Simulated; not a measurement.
SiC (wurtzite, 2H), prismatic {11-20} plane, cut in the gap of 1.55 Å between CCSiSi and CCSiSi layers, slip along <0001>. One fault in a tilted cell, atoms relaxed along the normal alone, height held. The relaxation kept the symmetry of its start, so a lower minimum of less symmetry isn't excluded. Γ-centred 5×5×2 mesh, Fermi-Dirac smearing of 0.05 eV. On the geometry relaxed with PBE (plane waves, PAW), PBE's highest fault energy of the shifts 1/6, 1/3, 1/2 and 2/3 is 4.80 J/m². No spin-orbit coupling.

Task: What does r2SCAN give on the same geometry, and which way does PBE differ? What does the single point cost against one with a GGA (PBEsol)?

Result: 5.10 J/m²: PBE lies below it by 6 %. The others differ from it by -7 % (LDA), -7 % (PBEsol). A single point costs roughly 2 times PBEsol's, part of which comes from the higher cutoff (500 eV against 420 eV). r2SCAN is a yardstick, not the exact value, and runs at PBE's lattice, where the bulk stands at -7.5 GPa in LDA, -3.4 GPa in PBEsol, -3.5 GPa in r2SCAN.
